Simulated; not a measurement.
Variants of one calculation on Cd2SnO4 (Pbam, 14 atoms in the cell)

```
CELL_PARAMETERS angstrom
      5.60444     0.00000     0.00000
      0.00000     9.97555     0.00000
      0.00000     0.00000     3.20740
ATOMIC_POSITIONS crystal
  Cd 0.06014 0.32349 0.50000
  Cd 0.93986 0.67651 0.50000
  Cd 0.56014 0.17651 0.50000
  Cd 0.43986 0.82349 0.50000
  Sn 0.00000 0.00000 0.00000
  Sn 0.50000 0.50000 0.00000
  O  0.13425 0.80809 0.00000
  O  0.86575 0.19191 0.00000
  O  0.63425 0.69191 0.00000
  O  0.36575 0.30809 0.00000
  O  0.26549 0.53980 0.50000
  O  0.73451 0.46020 0.50000
  O  0.76549 0.96020 0.50000
  O  0.23451 0.03980 0.50000
```

Base run A: HSE06, default PAW files made with PBE, self-consistent single point.

Its settings: basis.ecutwfc = 420 eV; kpoints.mp_grid.grid = 2 1 4; hamiltonian.xc = hse06; hamiltonian.pseudopotentials = {kind: paw} (the program's default PAW files); scf.occupations.method = fermi_dirac; scf.occupations.width = 0.02 eV.

The starting cell comes from a database of computed structures (which also holds hypothetical and non-ambient phases and stackings), without a prior relaxation at this level. The program's pressure includes its estimate of the finite-basis (Pulay) stress.

ΔF is the free energy per atom less that of run A. A dash stands where there is no value to compare (another energy zero or no entropy term, no result, no spin, no clean gap, or a mesh too coarse for one). Absolute energies have different zeros for different potentials, functionals, Hubbard and dispersion terms and are not compared across them.

Runs D sample the zone with one or two k-points, far too few for so small a cell.

Run A gave: pressure (GPa) -2.19; largest force (eV/Å) 0.163; gap on the mesh (eV) 2.025; k-points 6.

Runs:
- B: hamiltonian.xc: hse06 → pbesol [PBEsol]
- C: hamiltonian.xc: hse06 → pbe0 [PBE0]
- D: kpoints.mp_grid.grid: 2 1 4 → 1 1 2; kpoints.mp_grid.shift: default → 0.5 0.5 0.5
- E: scf.convergence.dr2_threshold: default (1e-07 eV) → 1e-06 eV
- F: scf.exx.singularity: default → none
- G: scf.mixing.preconditioner: default (the program chose none) → kerker
- H: scf.mixing.algorithm: default (the program chose MSR1) → anderson

Q: What does run F change against A?

A: The pressure goes from -2.19 to -3.09 GPa, the largest force moves little (0.163 to 0.162 eV/Å) and the gap on the mesh hardly changes (2.025 to 2.033 eV).

Q: What does run D change against A?

A: The free energy falls by 141 meV/atom, the pressure goes from -2.19 to -3.15 GPa, the largest force goes from 0.163 to 0.738 eV/Å and the gap on the mesh goes from 2.025 to 6.982 eV. That is no real gap: the single k-point of run D lies away from Γ and misses the band edges.

Q: What does run C change against A?

A: The pressure goes from -2.19 to -2.32 GPa, the largest force moves little (0.163 to 0.162 eV/Å) and the gap on the mesh goes from 2.025 to 2.744 eV.

| run | ΔF (meV/atom) | pressure (GPa) | largest force (eV/Å) | gap on the mesh (eV) | k-points |
|---|---|---|---|---|---|
| A | 0.00 | -2.19 | 0.163 | 2.025 | 6 |
| B | – | -1.81 | 0.162 | 0.456 | 6 |
| C | – | -2.32 | 0.162 | 2.744 | 6 |
| D | -141.5 | -3.15 | 0.738 | 6.982 | 1 |
| E | 0.00 | -2.19 | 0.163 | 2.025 | 6 |
| F | – | -3.09 | 0.162 | 2.033 | 6 |
| G | 0.00 | -2.19 | 0.163 | 2.025 | 6 |
| H | 0.00 | -2.19 | 0.163 | 2.025 | 6 |

Keys are those of the program.
